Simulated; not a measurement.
## (Sn)n/(HgSe)m (110) superlattices, zinc blende type

Atoms and period relaxed at a fixed in-plane lattice; gaps on the mesh and listed points. Materials are held in the type named, stable or not.

All values below come from PBE (plane waves to 420 eV, PAW). Spin–orbit coupling is left out; with elements this heavy it can move edges by tenths of an eV.

```tsv
n/m	in-plane lattice	period (Å)	PBE gap (eV)
2/2	HgSe	…	0.00
8/4	HgSe	28.67	0.00
7/7	Sn	31.29	0.06
13/5	Sn	41.15	0.00
16/2	Sn	41.88	0.00
```

Complete the blanks.


- 2/2, period (Å): 9.37
